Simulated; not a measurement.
Most stable of the computed structures of the (111)B surface of zinc-blende InSb (Sb plane on top) against the chemical potentials. Δμ(H) counts from half an H2 molecule at 0 K; Δμ(In) runs from -0.25 eV (Sb-rich) to 0 (In-rich), a span set by the bulk's formation energy. Candidates: 2x2 Sb adatom at T1; 2x2 In adatom at H3; 2x2 In adatom at T4; 2x2 with 3 H on 4 top atoms; 2x2 with 2 H on 4 top atoms [spin start, no net moment]; 2x2 Sb adatom at H3 (3 In–Sb bonds broke); In trimer, 2x2 (named for its start: on relaxing, the trimer came apart into three separate In adatoms, each above an In atom of the layer below the Sb plane); H on every top atom [spin start, no net moment]; 2x2 with 1 H on 4 top atoms; 2x2 Sb adatom at T4; 2x2 Sb vacancy; Sb trimer, 2x2; relaxed from the ideal Sb-terminated 1x1 (like top atoms buckled by 1.1 Å) [spin start, no net moment]; 2x2 cell from a buckled start [spin, 1.0 μB a cell]; 2x2 In adatom at T1 [spin, 0.2 μB a cell]. Reservoirs: In: tetragonal indium, Sb: rhombohedral Sb. These are constructed structures in small cells; real faces may alloy, dewet or reconstruct in larger ones, and not all known structures of the face are among them. Slabs of about 16 Å with all that they carry, Fermi-Dirac smearing of 0.025 eV. Bottom of the slabs: H caps. Relaxed from the named starts with such symmetry as they have, on meshes of like density; energies extrapolated to zero smearing; no spin-orbit coupling, no U. Spin-polarised runs, if any, are marked in brackets, and their order is one that fits the cell; the others ran without spin.

Calculation: PBE (plane waves to 420 eV, PAW).

| Δμ(H) (eV) | Δμ(In) = -0.25 eV | Δμ(In) = -0.19 eV | Δμ(In) = -0.12 eV | Δμ(In) = -0.06 eV | Δμ(In) = 0.00 eV |
|---|---|---|---|---|---|
| -2.0 | Sb trimer, 2x2 | Sb trimer, 2x2 | Sb trimer, 2x2 | Sb trimer, 2x2 | In trimer, 2x2 |
| -1.5 | Sb trimer, 2x2 | Sb trimer, 2x2 | Sb trimer, 2x2 | Sb trimer, 2x2 | In trimer, 2x2 |
| -1.0 | Sb trimer, 2x2 | (withheld) | Sb trimer, 2x2 | Sb trimer, 2x2 | In trimer, 2x2 |
| -0.5 | Sb trimer, 2x2 | Sb trimer, 2x2 | Sb trimer, 2x2 | Sb trimer, 2x2 | In trimer, 2x2 |
| 0.0 | Sb trimer, 2x2 | (withheld) | 2x2 with 3 H on 4 top atoms | 2x2 with 3 H on 4 top atoms | (withheld) |

### Question
Fill in the missing entries.

### Answer

- -1.0, Δμ(In) = -0.19 eV: Sb trimer, 2x2
- 0.0, Δμ(In) = -0.19 eV: Sb trimer, 2x2
- 0.0, Δμ(In) = 0.00 eV: 2x2 with 3 H on 4 top atoms
